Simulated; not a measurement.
**A computed series for BeTe: response to strain**

Consider BeTe in the zinc blende structure (space group F-43m, No. 216; a = 5.664 Å). Axes: x, y, z lie along the cube axes.

Strains are applied to the cell and any free atomic positions relax; under biaxial strain the out-of-plane vector relaxes too.

Level of theory: DFT with PBE, PAW potentials and a 420 eV plane-wave cutoff, scalar-relativistic without spin-orbit coupling.

Candidates:
(a) biaxial strain −1.00 %, plane normal [001], relaxed out of plane
(b) biaxial strain +1.50 %, plane normal [001], relaxed out of plane
(c) biaxial strain −1.50 %, plane normal [001], relaxed out of plane

Question: Order them by out-of-plane strain, lowest first.

Answer: (b) biaxial strain +1.50 %, plane normal [001], relaxed out of plane (-1.14 %), (a) biaxial strain −1.00 %, plane normal [001], relaxed out of plane (+0.76 %), (c) biaxial strain −1.50 %, plane normal [001], relaxed out of plane (+1.13 %)

No phonon test of stability was made.
